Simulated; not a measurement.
Consider the energy change from cell B to cell A (net 2 Ag added, other atoms rearranged, in a slab cell with four atoms a plane). Reaction: cell B + 2 Ag (fcc) → cell A. A negative value means that the right-hand side lies lower.

Cell A: a slab of Ag (fcc, Fm-3m) cut along (110), 30 atoms, rectangular cell of 8.30 × 5.87 Å (48.7 Å²), symmetry Pmm2 within 0.02 Å, 10.0 Å thick under 16 Å of vacuum, in-plane vectors held at the crystal's; planes from bottom to top: Ag4 × 7 | Ag2; 2 Ag missing from the crystal's sites; spin state with PBE: run without spin, k-point mesh 5×6×1.
```
Ag
1.0
    8.29697     0.00000     0.00000
    0.00000     5.86684     0.00000
    0.00000     0.00000    26.26697
Ag
30
Cartesian
  2.07354   1.46671   8.09894
  6.22343   1.46671   8.09894
  2.07354   4.40013   8.09894
  6.22343   4.40013   8.09894
  0.00000   0.00000   9.44725
  4.14848   0.00000   9.43489
  0.00000   2.93342   9.44725
  4.14848   2.93342   9.43489
  2.06832   1.46671  10.96055
  6.22865   1.46671  10.96055
  2.06832   4.40013  10.96055
  6.22865   4.40013  10.96055
  0.00000   0.00000  12.40740
  4.14848   0.00000  12.38973
  0.00000   2.93342  12.40740
  4.14848   2.93342  12.38973
  2.09902   1.46671  13.86626
  6.19795   1.46671  13.86626
  2.09902   4.40013  13.86626
  6.19795   4.40013  13.86626
  0.00000   0.00000  15.28014
  4.14848   0.00000  15.38663
  0.00000   2.93342  15.28014
  4.14848   2.93342  15.38663
  2.10463   1.46671  16.78325
  6.19234   1.46671  16.78325
  2.10463   4.40013  16.78325
  6.19234   4.40013  16.78325
  0.00000   0.00000  18.10479
  0.00000   2.93342  18.10479
```

Cell B: a slab of Ag (fcc, Fm-3m) cut along (110), 28 atoms, rectangular cell of 8.30 × 5.87 Å (48.7 Å²), symmetry Pmmm within 0.02 Å, 8.6 Å thick under 16 Å of vacuum, in-plane vectors held at the crystal's; planes from bottom to top: Ag4 × 7; all atoms within 0.5 Å of the crystal's sites, so no reconstruction; spin state with PBE: run without spin, k-point mesh 5×6×1.
```
CELL_PARAMETERS angstrom
      8.29697     0.00000     0.00000
      0.00000     5.86684     0.00000
      0.00000     0.00000    24.80026
ATOMIC_POSITIONS crystal
  Ag 0.00000 0.00000 0.32581
  Ag 0.50000 0.00000 0.32581
  Ag 0.00000 0.50000 0.32581
  Ag 0.50000 0.50000 0.32581
  Ag 0.25000 0.25000 0.38033
  Ag 0.75000 0.25000 0.38033
  Ag 0.25000 0.75000 0.38033
  Ag 0.75000 0.75000 0.38033
  Ag 0.00000 0.00000 0.44151
  Ag 0.50000 0.00000 0.44151
  Ag 0.00000 0.50000 0.44151
  Ag 0.50000 0.50000 0.44151
  Ag 0.25000 0.25000 0.50000
  Ag 0.75000 0.25000 0.50000
  Ag 0.25000 0.75000 0.50000
  Ag 0.75000 0.75000 0.50000
  Ag 0.00000 0.00000 0.55849
  Ag 0.50000 0.00000 0.55849
  Ag 0.00000 0.50000 0.55849
  Ag 0.50000 0.50000 0.55849
  Ag 0.25000 0.25000 0.61967
  Ag 0.75000 0.25000 0.61967
  Ag 0.25000 0.75000 0.61967
  Ag 0.75000 0.75000 0.61967
  Ag 0.00000 0.00000 0.67419
  Ag 0.50000 0.00000 0.67419
  Ag 0.00000 0.50000 0.67419
  Ag 0.50000 0.50000 0.67419
```

Reference: Ag (fcc, Fm-3m), 4 atoms in the cell, the relaxed perfect crystal repeated, atoms not moved again, k-point mesh 5×6×24 on the run's own vectors.

All numbers come from an electronic-structure code, plane waves with PAW, its PAW set soft_1, cutoff 420 eV, 500 eV for r2SCAN. The structures are at rest with PBE, within the held lattices; other levels are single points on them. Neutral cells; Fermi-Dirac smearing of at most 0.10 eV in the solids, energies taken to zero width. The lattices are those relaxed with PBE, so at other levels the solids can be strained, which adds to the spread. Larger cells are relaxed from a start prepared with the learned potential CHGNet, on a coarser mesh till forces fall under 0.03 eV/Å, which some starts already meet. A dispersion term (D3(BJ), or D4 for r2SCAN) was computed beside these levels and is taken off wherever the name lacks it. Space groups of crystals are read within 0.01 Å. Static lattices, no vibrational contributions. Cells are local rest points, mostly with their start's symmetry. No correction for cell size. Cell A has symmetry Pmm2 within 0.02 Å and got no random move, so less symmetric positions, which may lie lower, weren't tried.

### Question
Give the value at the level r2SCAN.

### Answer
0.05 eV, for cell B + 2 Ag (fcc) → cell A.

### Question
How does the value move with the functional?

### Answer
| Functional | value (eV) | less r2SCAN |
|---|---|---|
| PBE | 0.05 | 0.00 |

The levels shown span only 0.00 eV, too little to tell them apart.
